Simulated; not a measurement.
## GaAs: energy against volume

GaAs (zinc blende, F-43m, 22.746 Å³/atom and stress up to 0.01 GPa in the relaxed cell, cube axes along x, y and z) under an equal strain ε along all three axes. r2SCAN in a plane-wave DFT program (PAW, default set), 500 eV, 10×10×10 Γ-centred mesh, Fermi-Dirac smearing 0.05 eV; ions are relaxed, or left where forces stay under 0.02 eV/Å, within the symmetry of each cell.

Here V stands for volume and E for E less E0.

```
volume (Å³/atom)  E less E0 (meV/atom)  pressure (GPa)
----------------  --------------------  --------------
21.4081                          19.90            5.04
21.7374                          11.00            3.64
22.0701                           4.80            2.34
22.4062                           1.18            1.13
22.7457                           0.00            0.00
23.0886                           1.13           -1.04
23.4349                           4.45           -2.01
23.7847                           9.84           -2.91
24.1379                          17.19           -3.74
24.8548                              ?               ?
```

The 9 complete rows are fitted with the third-order Birch-Murnaghan form, a cubic in V^(-2/3), E against V. With u = V^(-2/3) - 0.1246, the rows have u = 0.0051024, 0.0037891, 0.0024956, 0.0012214, -0.0000337, -0.0012701, -0.0024881, -0.0036883, -0.0048707. Least squares gives E = 0.002 + 54.0·u + 744519·u² + 1819777·u³. Residuals (row less fit): -0.002, 0.005, -0.002, -0.002, -0.001, -0.001, 0.001, 0.000, -0.001; standard error 0.003 (degrees of freedom: 5). Its minimum lies at u = -0.0000363, so V0 = (0.1245637)^(-3/2) = 22.75. There d²E/du² = 1489000 and d³E/du³ = 1.092e7, so B0 = (4/9) × 22.75^(-7/3) × 1489000 × 0.160218 = 72.3 GPa (the last factor turns the table's units into GPa), and B0' = 4 + (2/3) × 0.1245637 × (1.092e7)/1489000 = 4.6. B0' rests on the cubic coefficient alone and has a standard error well under 0.1 from these residuals.

Task: Estimate the missing E (V = 24.8548); what did the run itself give?

Result: u = -0.0071842, so E = 0.002 + 54.0 × (-0.0071842) + 744519 × (-0.0071842)² + 1819777 × (-0.0071842)³ = 37.366 meV/atom. The calculation gives 37.37 meV/atom, which the fit meets to the printed digits. The row lies outside the fitted rows, so this is an extrapolation. The scatter of the fitted rows lies at the last printed digit.

Other structures, which can take over under pressure, weren't tried. The same form fitted to the pressure column gives B0' = 4.6; series where the two differ by over 0.4 aren't shown. Rows are the converged runs of the series near zero and its far end, less any whose ions stayed unrelaxed beside relaxed ones; series whose fitted rows scatter by over a few per cent of the range, as at a crossing or softening among them, aren't shown in this form.
